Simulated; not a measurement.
Consider MgSe in the rock salt structure (space group Fm-3m, No. 225; a = 5.472 Å).

It is then changed as follows: Pt replaces 25.0 % of the Se, ordered in a cell of 8 atoms (starting symmetry P4/mmm) and fully relaxed.

The other end (x = 1) is MgPt in the rock salt structure (space group Fm-3m, No. 225; a hypothetical phase, not in the database extracts checked): 18.25 Å³/atom, gap zero; this end may not be an ambient phase.

Levels (PAW): r2SCAN (500 eV, scalar-relativistic without spin-orbit coupling); HSE06 (420 eV, no spin-orbit coupling).

The geometry is relaxed with r2SCAN.

```
Item               Value
---------------  -------
r2SCAN band gap  0.97 eV
```

### Question
Predict the band gap from HSE06.

### Answer
The band gap falls by 0.09 eV (0.97 eV → 0.88 eV).

Single points use the geometry relaxed with r2SCAN. The hybrid gap comes from the SCF mesh plus the semilocal run's edge points and a few special points and is an upper bound. These are small ordered cells, not random alloys; other orderings at the same x differ. Spin-orbit coupling, missing from the scalar runs, can matter with Pt. Whether these cells are dynamically stable was not tested. The final runs are not spin-polarised.
